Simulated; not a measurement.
**K2Te under a change: isotropic strain −1.00 %**

Base system: K$_{2}$Te in the anti-fluorite structure (space group Fm-3m, No. 225; a = 8.0909 Å).

Modification: an isotropic linear strain of −1.00 %, atoms relaxed at fixed cell.

Calculations: PBEsol (PAW, scalar-relativistic without spin-orbit coupling). k-mesh 7×7×7 (Γ-centred); smearing 0.05 eV (Fermi–Dirac).

The volume per atom drops by 1.31 Å³ to 42.83 Å³ and the space group remains Fm-3m (No. 225). The shortest interatomic distance shrinks by 3.5 pm to 346.8 pm and the energy goes up by 1.9 meV/atom. The pressure rises by 0.46 GPa (0.01 GPa → 0.47 GPa) and the band gap rises by 0.07 eV to 2.23 eV. The gap stays indirect, with the valence band maximum on the Γ–K line and the conduction band minimum at Γ in both cells, and the width of the top valence band goes from 0.07 eV to 0.08 eV. The electron mass stays 0.29 mₑ (at Γ) and the valley order (the lowest conduction-band minima on the path, energy above the VBM, named in the base's zone) goes from Γ 2.16 eV; X along ⟨100⟩ 3.07 eV to Γ 2.23 eV; X along ⟨100⟩ 3.07 eV.

Cost of the whole job for the changed cell (relaxation, final SCF and bands): roughly 20 core-seconds.

With Te present, leaving out spin-orbit coupling can change the band edges. Masses are band curvatures over ±0.01 Å⁻¹ around the edge. Stability against distortions was not tested.
